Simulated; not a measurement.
Worked example: self-consistent single point of CrBW (Fmmm, 6 atoms in the cell) in the unnamed code.

Level of theory: LDA (PW92) with spin-orbit coupling, PAW files made with PBE (plane waves; the unnamed code).

```
CELL_PARAMETERS angstrom
      0.00000     3.79225     3.84467
      2.29214     0.00000     3.84467
      2.29214     3.79225     0.00000
ATOMIC_POSITIONS crystal
  Cr 0.32893 0.67107 0.32893
  Cr 0.67107 0.32893 0.67107
  B  0.75000 0.75000 0.75000
  B  0.25000 0.25000 0.25000
  W  0.16570 0.16570 0.83430
  W  0.83430 0.83430 0.16570
```

Reference input (self-consistent single point, DFT, LDA (PW92), plane waves, PAW files made with PBE): kpoints.mp_grid.grid = 6 6 6; hamiltonian.xc = lda; hamiltonian.pseudopotentials = {kind: paw} (the program's default PAW files); scf.occupations.method = fermi_dirac; scf.occupations.width = 0.1 eV. This run's input differs from it in these lines:

Unnamed-code input:
```diff
@@ -16,3 +16,6 @@
   xc: lda
-  pseudopotentials: { paw: { folder: ./paw }, kind: paw }
+  pseudopotentials: { paw: { folder: ./paw }, kind: paw_fr }
+magnetization:
+  noncollinear: true
+  spin_orbit: true
 scf:
```

Output, abridged:

```
SCF iter   1: F=—  HF=-27260.694576 eV  |F-HF|=—  |Δ(HF+E_count)|=         —  Δρ=1.54e-1  dr2=1.90e1  dr2_m=0.00e0 (ungated)  ethr=3.10e-3  |M|=0.00e0 ∫|m|=0.00e0 μB  |m|>n=0.0e0 m-floor=0.0e0 τ_xc=0.0e0  β_m=0.30  ⟨swp⟩=4.9  Hψ=8142  notcnv=0
all-band conjugate gradients solve this SCF's bands
preconditioner: auto → Kerker (q_TF=auto, 2.694 Å⁻¹)
spin=Noncollinear: Kerker preconditioning applied to the charge; magnetization (m_x, m_y, m_z) channels mix plain (no charge-response kernel on spin).
   [... lines left out ...]
SCF iter  10: F=—  HF=-27256.131243 eV  |F-HF|=—  |Δ(HF+E_count)|=   1.40e-7  Δρ=1.73e-5  dr2=2.74e-7  dr2_m=0.00e0 (ungated)  ethr=3.00e-9  |M|=0.00e0 ∫|m|=0.00e0 μB  |m|>n=0.0e0 m-floor=0.0e0 τ_xc=0.0e0  β_m=0.96  ⟨swp⟩=1.1  Hψ=1753  notcnv=0
SCF iter  11: F=-27256.131243 eV  HF=-27256.131243 eV  |F-HF|=5.93e-9  |Δ(HF+E_count)|=   2.37e-8  Δρ=2.79e-6  dr2=6.09e-9  dr2_m=0.00e0 (ungated)  ethr=1.61e-10  |M|=0.00e0 ∫|m|=0.00e0 μB  |m|>n=0.0e0 m-floor=0.0e0 τ_xc=0.0e0  ⟨swp⟩=3.3  Hψ=4179  notcnv=0
SCF 1 converged in 11 iterations: F = -27256.131243 eV  dr2 = 6.09e-9
Magnetization: |M| = 0.0000 μB,  M = (+0.0000, +0.0000, +0.0000) μB
Absolute magnetization: 0.0000 μB (∫|m|)
  site 0: m = (+0.0000, +0.0000, +0.0000) μB, |m| = 0.0000 μB  (R = 0.96 Å)
  site 1: m = (+0.0000, +0.0000, +0.0000) μB, |m| = 0.0000 μB  (R = 0.96 Å)
  site 2: m = (+0.0000, +0.0000, +0.0000) μB, |m| = 0.0000 μB  (R = 0.95 Å)
  site 3: m = (+0.0000, +0.0000, +0.0000) μB, |m| = 0.0000 μB  (R = 0.95 Å)
  site 4: m = (+0.0000, +0.0000, +0.0000) μB, |m| = 0.0000 μB  (R = 0.95 Å)
  site 5: m = (+0.0000, +0.0000, +0.0000) μB, |m| = 0.0000 μB  (R = 0.95 Å)
Free energy (F): -27256.131243 eV
Internal energy: -27255.968270 eV  (E = F + TS)
E sigma→0 (E₀):  -27256.049756 eV
Entropy (-TS):   -0.162973 eV (-27.162 meV/atom)
Fermi energy:    19.171367 eV
   [... lines left out ...]
  atom   6  W      0.00000000     0.00000000    -0.20839556
--- Stress (GPa, compression-positive) ---
      -14.742722       0.000000       0.000000
        0.000000     -14.002540       0.000000
        0.000000       0.000000     -14.621130
  P = ⅓ Tr σ = -14.4555 GPa (-144.555 kbar)
  The stress holds the Pulay correction. Without it, at fixed plane waves, as pw.x and ABINIT print it: P = -14.5815 GPa
```

The run converged in 11 iterations. No starting moments were set, so the run was held non-magnetic: the zero moments in the log are imposed and don't test whether the compound is magnetic. Against the reference run the pressure hardly changes (-14.45 to -14.46 GPa) and the largest force goes from 0.318 to 0.293 eV/Å.

The starting cell comes from a database of computed structures (which also holds hypothetical and non-ambient phases and stackings), without a prior relaxation at this level. With a pressure of about -14 GPa the cell is away from its equilibrium volume at this level. The unnamed code's pressure includes its estimate of the finite-basis (Pulay) stress.
